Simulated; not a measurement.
We consider Mg₂SnO₄ (Pbam, No. 55, 14 atoms in the cell; start mp-755856), described by G0W0@PBEsol (hard PAW, contour deformation).

The cell is the one relaxed with PBEsol. Conventional cell: a = 5.1710 Å, b = 9.8206 Å, c = 3.0760 Å, α = 90.00°, β = 90.00°, γ = 90.00°.

The quasiparticle gap at Γ at a fixed k mesh 2×1×2:

| response cutoff | value (eV) |
|---|---|
| 175 eV, 1509 empty bands | 4.812 |
| 210 eV, 1983 empty bands | 4.854 |
| 280 eV, 3053 empty bands | 4.901 |
| 350 eV, 4267 empty bands | 4.928 |

Taking the value to converge with the response cutoff E as E^(−3/2), extrapolate from the last two rows.

With y = y∞ + c/w and weights w = 4685 and 6548 for the last two rows, y∞ = (w2 y2 − w1 y1)/(w2 − w1) = (6548 × 4.928 − 4685 × 4.901)/1863 = 4.996 eV, which lies 0.068 beyond the last row. Successive pairs of rows give 4.988, 4.988, 4.996. The limit also hangs on the law assumed, so its last digits aren't firm.

The other settings are not extrapolated, so this is the limit in one setting alone.

At the last cutoff the smallest gap on this mesh is 4.88 eV, with an edge away from Γ.

Spin–orbit coupling is not included.

Note: filled d or f shells below the valence bands can shift G0W0 gaps through exchange with them, which wasn't tested here.

A start named mp-… is a Materials Project structure, which need not be a measured phase.
